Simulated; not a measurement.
## bcc Mo: the defect B interstitial

These are PBE, PAW (plane waves to 420 eV) values and carry that method's errors. Set-up: 54-site cell; 4×4×4 shifted k-points; start: octahedral site; energies good to tenths of an eV; the relaxation kept the symmetry of the starting site.

Neighbours after relaxation, in Å: of the B atom: Mo 1.98, Mo 1.98, Mo 2.22, Mo 2.22, Mo 2.22, Mo 2.22.

Formation energies E_f are those of the neutral cell. Chemical conditions: host crystal and elements as references (Δμ(B) = 0.00 eV; B taken from its element, since no compound that bounds it was computed at this level; only phases computed here count, gases as isolated molecules at 0 K). Reference phases: B: alpha boron.

The name describes the start; the neighbours show where the added atom ended.

```tsv
charge	moment (μB)	point group	largest move off a lattice site (Å)	E_f, host crystal and elements as references (eV)
0	not spin-polarised	D4h	0.40	1.67
```

Point groups are those of the whole cell at tolerances of 0.03 and 0.1 Å ("near" where only the looser one holds); none is given for unsettled states.

No other site or start that was run ended lower by more than 0.1 eV.
